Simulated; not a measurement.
Density of states of GaAs (F-43m) above the conduction band minimum, the program with HSE06 with spin-orbit coupling, rigid bands; cell volume 45.3 Å³.

| energy from edge (eV) | 10⁻³ states/eV/cell |
|---|---|
| 0.006 | 0.41 |
| 0.031 | 0.91 |
| 0.056 | 1.27 |
| 0.081 | 1.61 |
| 0.106 | 1.94 |
| 0.131 | 2.26 |
| 0.156 | 2.60 |
| 0.181 | 2.95 |
| 0.206 | 3.29 |
| 0.231 | 3.65 |
| 0.256 | 4.02 |
| 0.281 | 4.43 |
| 0.319 | 5.05 |
| 0.344 | 5.50 |
| 0.369 | 27.6 |
| 0.394 | 42.1 |
| 0.419 | 53.1 |
| 0.444 | 62.5 |
| 0.469 | 71.1 |
| 0.494 | 79.4 |
| 0.519 | 87.1 |
| 0.544 | 95.1 |
| 0.569 | 103 |
| 0.594 | 110 |

Question: What effective density of states at 300 K does this give (∫ g(E) exp(−E/k_BT) dE, both spins, divided by the cell's size)?

Answer: 4.4e17 cm⁻³, a density-of-states mass of 0.068 mₑ, valleys and band degeneracy included.

Geometry: cell and atoms relaxed with PBEsol.
